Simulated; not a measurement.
## A computed series for Nb: response to strain

Start from Nb in the bcc (W type) structure (space group Im-3m, No. 229; a = 3.304 Å; relaxed with 0.1 eV smearing). Axes: x, y, z lie along the cube axes.

Strains are applied to the cell and any free atomic positions relax; under biaxial strain the out-of-plane vector relaxes too.

Level of theory: r2SCAN, PAW, cutoff 500 eV, scalar-relativistic without spin-orbit coupling.

Candidates:
(a) biaxial strain −2.00 %, plane normal [001], relaxed out of plane
(b) biaxial strain −2.50 %, plane normal [001], relaxed out of plane
(c) biaxial strain −3.00 %, plane normal [001], relaxed out of plane
(d) biaxial strain −0.50 %, plane normal [001], relaxed out of plane

Problem. Order them by out-of-plane strain, highest first.

Solution. (c) biaxial strain −3.00 %, plane normal [001], relaxed out of plane (+3.28 %), (b) biaxial strain −2.50 %, plane normal [001], relaxed out of plane (+2.72 %), (a) biaxial strain −2.00 %, plane normal [001], relaxed out of plane (+2.17 %), (d) biaxial strain −0.50 %, plane normal [001], relaxed out of plane (+0.54 %)

Stability against distortions was not tested. The final runs are not spin-polarised.
